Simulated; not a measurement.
K2S (Fm-3m), PBEsol, rigid bands: N_v = 4.05e21 cm⁻³ at 300 K and a hole conductivity mass of 12.0 mₑ.

Problem. For 1e16 holes per cm³ at 300 K, place the Fermi level, estimate the Seebeck coefficient of a parabolic band with constant τ, and give mobility and conductivity for τ = 20 fs.

Solution. The level lies k_BT ln(N_v/p) = 0.334 eV above the valence-band maximum. S ≈ +(k_B/e)[ln(N_v/p) + 5/2] = 1328 μV/K, against 1286 μV/K from the full bands (mean over directions). μ = eτ/m = 2.93 cm²/(V·s) and σ = peμ = 0.00470 S/cm. τ is assumed, not computed.

Band transport and this doping are assumed; polarons and phonon drag are left out. Spin-orbit coupling is left out; where it splits the top of the valence band, N_v and the p-type Seebeck coefficient come out somewhat high without it.

Formula and space group known from diffraction (Crystallography Open Database), not checked to be the room-temperature form: K2S (Fm-3m).
